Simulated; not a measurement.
Cell of (ZnS)6/(ZnSe)6 zinc blende (001) superlattice on ZnS, with its geometry taken from a PBE run:

```yaml
crystal:
  lattice:
    - [3.84930, 0.00000, 0.00000]
    - [0.00000, 3.84930, 0.00000]
    - [0.00000, 0.00000, 34.47881]
  atoms:
    - { symbol: Zn, position: [0.00000, 0.00000, 0.00231] }
    - { symbol: S, position: [0.50000, 0.00000, 0.04182] }
    - { symbol: Zn, position: [0.50000, 0.50000, 0.08133] }
    - { symbol: S, position: [0.00000, 0.50000, 0.12079] }
    - { symbol: Zn, position: [0.00000, 0.00000, 0.16025] }
    - { symbol: S, position: [0.50000, 0.00000, 0.19972] }
    - { symbol: Zn, position: [0.50000, 0.50000, 0.23918] }
    - { symbol: S, position: [0.00000, 0.50000, 0.27865] }
    - { symbol: Zn, position: [0.00000, 0.00000, 0.31812] }
    - { symbol: S, position: [0.50000, 0.00000, 0.35758] }
    - { symbol: Zn, position: [0.50000, 0.50000, 0.39704] }
    - { symbol: S, position: [0.00000, 0.50000, 0.43655] }
    - { symbol: Zn, position: [0.00000, 0.00000, 0.47606] }
    - { symbol: Se, position: [0.50000, 0.00000, 0.51993] }
    - { symbol: Zn, position: [0.50000, 0.50000, 0.56372] }
    - { symbol: Se, position: [0.00000, 0.50000, 0.60758] }
    - { symbol: Zn, position: [0.00000, 0.00000, 0.65145] }
    - { symbol: Se, position: [0.50000, 0.00000, 0.69531] }
    - { symbol: Zn, position: [0.50000, 0.50000, 0.73918] }
    - { symbol: Se, position: [0.00000, 0.50000, 0.78305] }
    - { symbol: Zn, position: [0.00000, 0.00000, 0.82692] }
    - { symbol: Se, position: [0.50000, 0.00000, 0.87078] }
    - { symbol: Zn, position: [0.50000, 0.50000, 0.91464] }
    - { symbol: Se, position: [0.00000, 0.50000, 0.95844] }
```

Computed with PBE with spin-orbit coupling (plane waves to 420 eV, PAW).  Its k-point mesh 6×6×1, Fermi–Dirac width 0.01 eV.

Problem. Give the plane-averaged electrostatic potential energy of an electron along the normal (the smooth PAW potential), about its mean over the cell.

Solution. (z (Å), V (eV)): (0.000, -1.16); (0.431, -0.43); (0.718, 0.23); (1.149, -0.66); (1.580, -0.88); (1.868, -0.32); (2.299, 0.08); (2.730, -1.21); (3.017, -0.92); (3.448, 0.22); (3.879, -0.68); (4.310, -0.88); (4.597, -0.30); (5.028, 0.05); (5.459, -1.22); (5.746, -0.89); (6.177, 0.22); (6.608, -0.70); (6.896, -0.92); (7.327, -0.28); (7.758, 0.03); (8.045, -0.95); (8.476, -0.87); (8.907, 0.21); (9.194, -0.36); (9.625, -0.92); (10.056, -0.26); (10.487, 0.01); (10.775, -0.97); (11.206, -0.84); (11.637, 0.20); (11.924, -0.38); (12.355, -0.92); (12.786, -0.24); (13.073, 0.22); (13.504, -0.99); (13.935, -0.81); (14.223, 0.14); (14.653, -0.39); (15.084, -0.92); (15.372, -0.60); (15.803, 0.22); (16.234, -1.00); (16.521, -1.11); (16.952, 0.52); (17.383, 1.00); (17.814, 1.10); (18.101, 1.08); (18.532, 0.96); (18.963, 0.28); (19.251, -0.91); (19.682, -0.70); (20.113, 0.77); (20.400, 0.99); (20.831, 1.09); (21.262, 1.03); (21.549, 0.97); (21.980, 0.32); (22.411, -1.17); (22.699, -0.73); (23.130, 0.77); (23.561, 1.01); (23.848, 1.09); (24.279, 1.03); (24.710, 0.86); (25.141, -0.28); (25.428, -1.16); (25.859, -0.16); (26.290, 0.89); (26.577, 1.01); (27.008, 1.10); (27.439, 1.01); (27.727, 0.87); (28.158, -0.25); (28.589, -1.14); (28.876, -0.19); (29.307, 0.88); (29.738, 1.04); (30.025, 1.10); (30.456, 1.01); (30.887, 0.74); (31.318, -0.80); (31.606, -1.15); (32.037, 0.38); (32.468, 0.97); (32.755, 1.04); (33.186, 1.09); (33.617, 0.99); (33.904, 0.75); (34.335, -0.79)
